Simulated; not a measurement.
The reference is Mg2Ge in the anti-fluorite structure (space group Fm-3m, No. 225; a = 6.421 Å). Axes: x, y, z lie along the cube axes.

All numbers come from PBE/PAW, scalar-relativistic without spin-orbit coupling.

Strains are applied to the cell and any free atomic positions relax.

One change was made to it. Results:

The energy grows by 2.3 meV/atom; the band gap goes from 0.17 eV to zero.

Q: Which of these changes matches the shifts?
A) tensor shear ε_xy = +0.57 %
B) tensor shear ε_xy = +1.43 %
C) tensor shear ε_xy = +2.00 %
D) tensor shear ε_xy = +0.86 %

A: B, tensor shear ε_xy = +1.43 %. For comparison, the energy relative to the base in the other runs: tensor shear ε_xy = +0.86 % gives +0.8 meV/atom; tensor shear ε_xy = +2.00 % gives +4.5 meV/atom; tensor shear ε_xy = +0.57 % gives +0.4 meV/atom.

A case with no gap was solved on a k-mesh chosen for an insulator, which is coarse for it. No phonon test of stability was made. The final runs are not spin-polarised. The zero or small gap of Mg2Ge can change with the level of theory.
